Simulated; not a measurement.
## A computed series for SrTiO3: response to strain

The reference is SrTiO$_{3}$ in the cubic perovskite structure (space group Pm-3m, No. 221; a = 3.854 Å).

Strains are applied to the cell and any free atomic positions relax.

Computed with LDA (PAW, scalar-relativistic without spin-orbit coupling).

Candidates:
(a) isotropic strain −3.00 %
(b) isotropic strain −1.80 %
(c) isotropic strain −1.20 %

Notes on the quantities. energy relative to the base: free energy F.

Q: Order them by energy relative to the base, lowest first.

A: (c) isotropic strain −1.20 % (+9.7 meV/atom), (b) isotropic strain −1.80 % (+22 meV/atom), (a) isotropic strain −3.00 % (+65 meV/atom)

Whether these cells are dynamically stable was not tested. The final runs are not spin-polarised. Many cubic perovskites are stable only at high temperature; tilts and polar distortions were not tested.
